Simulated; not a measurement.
**A computed series for Ir: response to strain**

Consider Ir in the fcc (Cu type) structure (space group Fm-3m, No. 225; a = 3.8450 Å; relaxed with 0.1 eV smearing). Axes: x, y, z lie along the cube axes.

Strains are applied to the cell and any free atomic positions relax.

The values are results of plane-wave PAW DFT at the r2SCAN level (unnamed code 500 eV), no SOC, not measurements.

Candidates:
(a) tensor shear ε_xy = +1.43 %
(b) tensor shear ε_xy = +2.00 %
(c) tensor shear ε_xy = +0.57 %
(d) tensor shear ε_xy = +1.71 %
(e) tensor shear ε_xy = +0.29 %

Notes on the quantities. energy relative to the base: free energy F.

Q: Order them by energy relative to the base, lowest first.

A: (e) tensor shear ε_xy = +0.29 % (+0.4 meV/atom), (c) tensor shear ε_xy = +0.57 % (+1.6 meV/atom), (a) tensor shear ε_xy = +1.43 % (+10 meV/atom), (d) tensor shear ε_xy = +1.71 % (+14 meV/atom), (b) tensor shear ε_xy = +2.00 % (+20 meV/atom)

Stability against distortions was not tested. All final runs are without spin polarisation.
